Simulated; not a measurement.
Structures of equal composition on the (110) surface of silicon: Ge on all surface atoms, H on every dangling bond; Ge on all atoms bonded under the surface atoms, H on every dangling bond. The slabs share one bottom face, and each structure is named by its start. These are constructed structures in small cells; real faces may alloy, dewet or reconstruct in larger ones, and not all known structures of the face are among them. Slabs of about 16 Å, Fermi-Dirac smearing of 0.025 eV. Bottom of the slabs: silicon without Ge, H on every dangling bond, free. Relaxed from the named starts with such symmetry as they have, on meshes of like density; energies extrapolated to zero smearing; spin only where a row says so; no spin-orbit coupling, no U. Brackets mark spin-polarised runs, whose order is one that fits the cell. Where a second, spin-polarised start was run, the lower counts.

These are PBE (plane waves to 420 eV, PAW) values and carry that method's errors.

**Question.** Rank these by energy per 1x1 cell (lowest first), as PBE gives it.

**Answer.** Ge on all atoms bonded under the surface atoms, H on every dangling bond (0.000 eV), Ge on all surface atoms, H on every dangling bond (0.231 eV)
